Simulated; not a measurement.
Adsorption energy and surface dipole of O2 on the 1x1 (10-10) surface of wurtzite ZnO (cut with top plane O + Zn), one in a 2x1 cell, started at the site 'over O at depth 0.9 Å', worked from the runs' numbers; total energies count from the potentials' own zero.

Host crystal: wurtzite ZnO, with a band gap (PBE, scalar-relativistic without spin-orbit coupling).

Level of theory: PBE with D3(BJ) dispersion (plane waves to 420 eV, PAW).

Slab: 34 atoms, 9.4 Å thick at the start under the adsorbate (thin: gaps and levels are the slab's own); k 3x4x1, smearing 0.01 eV, dipole-corrected; 16 atoms held, the rest relaxed; no symmetry held; spin-polarised from one start with parallel moments (other orders not tried), ending with about 2.0 μB a cell; orders that need a larger cell were not tried, no spin-orbit, no U. At the end no host atom lies within bonding distance. In D3-corrected PBE it is, or lies within 0.03 eV of, the lowest of the starts that converged.

| quantity | value |
|---|---|
| slab with the adsorbate | -63321.773 eV |
| clean slab, same cell and mesh | -62191.661 eV |
| reference, O2(g) | -1129.944 eV |
| area of the cell | 34.72 Å² |
| change of the step from the bottom to the top vacuum level | -0.306 eV |

Q: What is the adsorption energy against this reference?

A: E(slab + adsorbate) − E(slab) − E(reference) = -0.17 eV, so in this state the adsorbate is more stable than in the reference, at a coverage of 2.88 a nm².

Q: What dipole does adsorption add to the slab along the outward normal (Helmholtz relation, ε₀ = 0.005526 e/(V·Å))?

A: p = −ε₀·A·ΔV = 0.059 e·Å = 0.28 D; its positive end points to the vacuum, which lowers the vacuum level.
